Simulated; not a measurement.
**CsSnI3: pressure series**

The reference is CsSnI₃ in the cubic perovskite structure (space group Pm-3m, No. 221).

```
CsSnI3
1.0
    6.22445     0.00000     0.00000
    0.00000     6.22445     0.00000
    0.00000     0.00000     6.22445
Cs Sn I
1 1 3
Direct
  0.00000   0.00000   0.00000
  0.50000   0.50000   0.50000
  0.00000   0.50000   0.50000
  0.50000   0.50000   0.00000
  0.50000   0.00000   0.50000
```

Cell and atoms are relaxed at each pressure.

Level of theory: r2SCAN, spin-orbit coupling left out.

Notes on the quantities. enthalpy: H = E + PV relative to the base's energy.

| change | band gap | enthalpy | shortest interatomic distance |
|---|---|---|---|
| base | 0.46 eV | – | 3.112 Å |
| pressure −2 GPa | 1.14 eV | -0.65 eV/atom | 3.294 Å |
| pressure −1 GPa | ___ | -0.31 eV/atom | ___ |
| pressure 0.3 GPa | 0.38 eV | +0.09 eV/atom | 3.095 Å |
| pressure 0.7 GPa | 0.28 eV | +0.21 eV/atom | 3.074 Å |
| pressure 1.5 GPa | 0.09 eV | +0.43 eV/atom | 3.037 Å |
| pressure 3 GPa | zero | +0.84 eV/atom | 2.982 Å |
| pressure 5 GPa | zero | +1.36 eV/atom | 2.924 Å |
| pressure 7.5 GPa | zero | +1.96 eV/atom | 2.869 Å |
| pressure 10 GPa | zero | +2.54 eV/atom | 2.824 Å |

Problem. Complete the table.

Solution. 
- pressure −1 GPa, band gap: 0.76 eV
- pressure −1 GPa, shortest interatomic distance: 3.182 Å

The mesh was chosen for an insulator and is coarse for the gapless case. With I present, leaving out spin-orbit coupling can change the band edges. Load acts through the strain it causes; cell and atoms are relaxed under it. Stability against distortions was not tested. Competing high-pressure phases were not computed. All final runs are without spin polarisation. Many cubic perovskites are stable only at high temperature; tilts and polar distortions were not tested. The zero or small gap of CsSnI3 under pressure 0.7 GPa, CsSnI3 under pressure 1.5 GPa, CsSnI3 under pressure 3 GPa and CsSnI3 under pressure 5 GPa can change with the level of theory.
